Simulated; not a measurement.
Starting structure for a constructed model of the (111)A surface of zinc-blende AlP, Al-terminated, 2x2 Al adatom at T1 (bottom of the slab: 3 H on 4 bottom sites).

```yaml
crystal:
  lattice:
    - [7.78987, 0.00000, 0.00000]
    - [-3.89494, 6.74623, 0.00000]
    - [0.00000, 0.00000, 33.50000]
  atoms:
    - { symbol: P, position: [0.00000, 0.00000, 0.28215] }
    - { symbol: P, position: [0.50000, 0.00000, 0.28215] }
    - { symbol: P, position: [0.00000, 0.50000, 0.28215] }
    - { symbol: P, position: [0.50000, 0.50000, 0.28215] }
    - { symbol: Al, position: [0.33333, 0.16667, 0.30588] }
    - { symbol: Al, position: [0.83333, 0.16667, 0.30588] }
    - { symbol: Al, position: [0.33333, 0.66667, 0.30588] }
    - { symbol: Al, position: [0.83333, 0.66667, 0.30588] }
    - { symbol: P, position: [0.33333, 0.16667, 0.37708] }
    - { symbol: P, position: [0.83333, 0.16667, 0.37708] }
    - { symbol: P, position: [0.33333, 0.66667, 0.37708] }
    - { symbol: P, position: [0.83333, 0.66667, 0.37708] }
    - { symbol: Al, position: [0.16667, 0.33333, 0.40082] }
    - { symbol: Al, position: [0.66667, 0.33333, 0.40082] }
    - { symbol: Al, position: [0.16667, 0.83333, 0.40082] }
    - { symbol: Al, position: [0.66667, 0.83333, 0.40082] }
    - { symbol: P, position: [0.16667, 0.33333, 0.47201] }
    - { symbol: P, position: [0.66667, 0.33333, 0.47201] }
    - { symbol: P, position: [0.16667, 0.83333, 0.47201] }
    - { symbol: P, position: [0.66667, 0.83333, 0.47201] }
    - { symbol: Al, position: [0.00000, 0.00000, 0.49575] }
    - { symbol: Al, position: [0.50000, 0.00000, 0.49575] }
    - { symbol: Al, position: [0.00000, 0.50000, 0.49575] }
    - { symbol: Al, position: [0.50000, 0.50000, 0.49575] }
    - { symbol: P, position: [0.00000, 0.00000, 0.56695] }
    - { symbol: P, position: [0.50000, 0.00000, 0.56695] }
    - { symbol: P, position: [0.00000, 0.50000, 0.56695] }
    - { symbol: P, position: [0.50000, 0.50000, 0.56695] }
    - { symbol: Al, position: [0.33333, 0.16667, 0.59068] }
    - { symbol: Al, position: [0.83333, 0.16667, 0.59068] }
    - { symbol: Al, position: [0.33333, 0.66667, 0.59068] }
    - { symbol: Al, position: [0.83333, 0.66667, 0.59068] }
    - { symbol: P, position: [0.33333, 0.16667, 0.66188] }
    - { symbol: P, position: [0.83333, 0.16667, 0.66188] }
    - { symbol: P, position: [0.33333, 0.66667, 0.66188] }
    - { symbol: P, position: [0.83333, 0.66667, 0.66188] }
    - { symbol: Al, position: [0.16667, 0.33333, 0.68561] }
    - { symbol: Al, position: [0.66667, 0.33333, 0.68561] }
    - { symbol: Al, position: [0.16667, 0.83333, 0.68561] }
    - { symbol: Al, position: [0.66667, 0.83333, 0.68561] }
    - { symbol: H, position: [0.00000, 0.00000, 0.23917] }
    - { symbol: H, position: [0.50000, 0.00000, 0.23917] }
    - { symbol: H, position: [0.00000, 0.50000, 0.23917] }
    - { symbol: Al, position: [0.16667, 0.33333, 0.76083] }
```

Calculation: PBE (plane waves to 420 eV, PAW).

Set-up: 44 atoms, 17.5 Å thick at the start with caps and adatoms; mesh 3x3x1; 0.025 eV smearing; dipole correction on; 8 atoms held, the rest relaxed; held to the start's symmetry, so lower structures may exist; no spin, no spin-orbit, no U. Held atoms (counted from 1): 9, 10, 11, 12, 13, 14, 15, 16.

**Question.** Which atoms move most when this structure relaxes, how far, and what energy is gained?

**Answer.** the energy falls by 3.37 eV; 2 Al–Al, 1 Al–P bonds formed. In PBE it is, or lies within 0.01 eV a 1x1 cell of, the lowest of the 2 structures of its composition computed so far; subsurface sites and larger cells were not tried. Moves over a fifth of the largest (Å, atoms counted from 1):

| atom | Δx | Δy | Δz |
|---|---|---|---|
| Al44 | -1.94 | -1.12 | -0.87 |

Path of the relaxation:

```json
[
 {"step": "1", "E − E_final (eV)": "3.369"},
 {"step": "5", "E − E_final (eV)": "2.610"},
 {"step": "10", "E − E_final (eV)": "2.105"},
 {"step": "14", "E − E_final (eV)": "2.059"},
 {"step": "18", "E − E_final (eV)": "1.983"},
 {"step": "22", "E − E_final (eV)": "1.778"},
 {"step": "27", "E − E_final (eV)": "0.320"},
 {"step": "31", "E − E_final (eV)": "0.000"}
]
```
